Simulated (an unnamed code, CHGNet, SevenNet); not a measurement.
## Enthalpy of formation of HfGe₂ (Cmcm, No. 63, 6 atoms in the cell; start mp-13683) at several levels of theory

No measured value is used here.

| level (code) | value (eV/atom) |
|---|---|
| CHGNet 0.3.0 | -0.614 |
| SevenNet-0 | -0.501 |
| SevenNet-l3i5 | -0.482 |
| LDA (unnamed code) | -0.577 |
| PBE-D4 (unnamed code) | -0.524 |

Density-functional levels without +SOC have no spin–orbit coupling, which shifts binding energies of heavy elements. CHGNet 0.3.0, SevenNet-0, SevenNet-l3i5, LDA, PBE-D4: the relaxation could not lower the start's symmetry, so the cell can be a saddle point above a distorted one. Each level is taken at its own relaxed cell. The unnamed code's density-functional and Hartree–Fock values are scalar-relativistic unless marked +SOC, with PAW data made under PBE.

Machine-learned potentials (CHGNet 0.3.0, SevenNet-0, SevenNet-l3i5) are trained on DFT data: a solid inside that data is no test of them.

A start named mp-… is a Materials Project structure, which need not be a measured phase.

The unnamed code is a first-principles code.
